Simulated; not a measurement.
Defect migration in rutile SnO2: interstitial Li, charge state +1. Calculation: PBE, PAW (plane waves to 420 eV).

Settings: 72 host sites, the relaxed PBE lattice, one k-point at (0.250, 0.250, 0.250), smearing 0.01 eV, spin-restricted, no image-charge correction. No zero-point or tunnelling terms. The charge state is imposed; whether it is stable for some Fermi level was not computed. Sites that were not tried may lie lower.

Barriers: single points on a 2×2×2 k-point mesh shifted by half a step at the bands' geometries.

The step: a direct jump of one Li atom. Atoms about the jump, Cartesian Å from the middle of the jump, before and after:

| atom | x0 | y0 | z0 | x1 | y1 | z1 |
|---|---|---|---|---|---|---|
| Li1 | 1.21 | 1.21 | 0.00 | -1.21 | -1.21 | 0.00 |
| O2 | 0.29 | -0.24 | -0.76 | 0.24 | -0.29 | -0.76 |
| O3 | 0.29 | -0.28 | 2.40 | 0.28 | -0.29 | 2.40 |
| O4 | -0.24 | 2.12 | 0.77 | -0.27 | 2.16 | 0.82 |
| O5 | -2.16 | 0.27 | 0.82 | -2.12 | 0.24 | 0.77 |
| Sn6 | 1.22 | -1.33 | 0.84 | 1.33 | -1.22 | 0.84 |
| Sn7 | -1.33 | 1.19 | -0.83 | -1.19 | 1.33 | -0.83 |
| Sn8 | -1.20 | 1.20 | 2.43 | -1.20 | 1.20 | 2.43 |
| O9 | 2.65 | 0.29 | 0.77 | 2.73 | 0.28 | 0.82 |
| O10 | -0.28 | -2.73 | 0.82 | -0.29 | -2.65 | 0.77 |

Problem. Give the saddle-point geometry and the barrier.

Solution. 
```
atom      x      y      z
----  -----  -----  -----
Li1   -0.18   0.17   0.80
O2     0.29  -0.30  -0.79
O3     0.29  -0.30   2.41
O4    -0.28   2.08   0.81
O5    -2.09   0.27   0.81
Sn6    1.45  -1.47   0.81
Sn7   -1.30   1.29  -0.90
Sn8   -1.30   1.29   2.52
O9     2.70   0.21   0.81
O10   -0.23  -2.71   0.81
```
It lies 2.00 eV above the start and 2.00 eV above the end. The saddle point's order was not checked, and it lies on a symmetry element of the cell, where a band can be held.
